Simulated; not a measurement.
## A computed series for AlAs: element substitutions

Start from AlAs in the zinc blende structure (space group F-43m, No. 216; a = 5.675 Å).

Each row replaces one element on all its sites; cell and atoms are relaxed.

The values are results of an electronic-structure code, PBEsol, PAW, cutoff 420 eV, no spin-orbit coupling, not measurements.

```
case     band gap  volume per atom
-------  --------  ---------------
base      1.34 eV         22.84 Å³
Al → P       zero         23.89 Å³
Al → Co      zero         17.16 Å³
As → N    3.19 eV         10.49 Å³
```

No phonon test of stability was made. As relaxed here, AsP and CoAs are hypothetical phases, not in the database extracts checked. Starting moments died away, wholly or in part, for Al → Co; another magnetic solution may exist. The final runs are not spin-polarised. This is not the structure that AlN has at room temperature and ambient pressure.
